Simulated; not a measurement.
## H interstitial in 4H silicon carbide

These are PBE, PAW (plane waves to 420 eV) values and carry that method's errors. Cell: 96 sites, 3×2×1; final energies on a 2×2×2 shifted mesh. Site at the start: void with 4C nearest. Charged cells carry a point-charge image correction with potential alignment at far atoms. Dielectric constants: PBE linear response of the host. Host gap at this level: 2.23 eV. Finite-size and sampling errors can reach tenths of an eV here. Levels are measured in PBE's own, too narrow, gap. Spin–orbit coupling is left out. Each state is the lowest found from its start.

Formation energies E_f are given with the Fermi level at the valence-band maximum. Chemical conditions: C-rich (Δμ(H) = -0.32 eV, bounded by CH4 molecule; only phases computed here count, gases as isolated molecules at 0 K); Si-rich (Δμ(H) = -0.22 eV, bounded by CH4 molecule; only phases computed here count, gases as isolated molecules at 0 K). Reference phases: H: H2 molecule in a box.

The name describes the start; the neighbours show where the added atom ended.

| charge | moment (μB) | largest move off a lattice site (Å) | neighbours of the added atom at the end (Å) | image correction with alignment (eV) | E_f, C-rich (eV) | E_f, Si-rich (eV) |
|---|---|---|---|---|---|---|
| +1 | not spin-polarised | 0.13 | C 1.12, Si 1.88, Si 1.91, Si 2.15, C 2.15, C 2.19, C 2.43 | 0.21 | 1.45 | 1.35 |
| 0* | quenched | 0.16 | C 1.13, Si 1.84, Si 1.86, C 2.15, C 2.17, Si 2.29, Si 2.48 | – | – | – |
| −1 | not spin-polarised | 0.78 | C 1.09, Si 1.84, Si 2.37, Si 2.37, Si 2.38 | 0.13 | 5.40 | 5.30 |

* At this level the carrier isn't localised at the defect: at charge 0 electrons occupy the conduction band. This holds for this configuration only, which gets no level from it: from another start, neutral H ended lower in energy, with a moment of 1 μB and no electrons in the conduction band.

Starting moments that weren't kept: charge 0 began with 1 μB and ended with 0.0.

Not the lowest form: the same atoms on another site or from another start ended lower, by 1.59 eV at charge −1. The formation energies above are those of this configuration alone, and no charge-transition levels are given for it.

Flagged in the runs: a host whose relaxation on this sampling wasn't shown to rest.
